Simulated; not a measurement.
Functionals compared on the (001) surface of zinc-blende InP (in the relaxation 8 P–P bonds formed), c(4x4): three P ad-dimers on a full P plane (bottom of the slab: anion dimers, one H a dimer), in the program (plane waves, PAW). The structure was relaxed with PBE; the other rows are single points on it. Cutoff 420 eV (500 eV for r2SCAN). HSE06 used the coarser mesh 2x2x1.

Set-up: 82 atoms, 14.6 Å thick at the start with caps and adatoms; mesh 2x3x1; 0.025 eV smearing; dipole correction on; 16 atoms held, the rest relaxed; no symmetry held; no spin, no spin-orbit, no U. It is one candidate, not shown to be the stable structure of the face. These notes are the PBE run's.

```
functional  gap of the slab on its k-mesh (eV)  highest filled level below the top vacuum level (eV)
----------  ----------------------------------  ----------------------------------------------------
PBE                                       0.63                                                  5.50
r2SCAN                                       ?                                                     ?
```

Question: Some entries are withheld; supply them.

Answer: 
- r2SCAN, gap of the slab on its k-mesh (eV): 0.88
- r2SCAN, highest filled level below the top vacuum level (eV): 5.73

The program is a quantum-chemistry and plane-wave code.
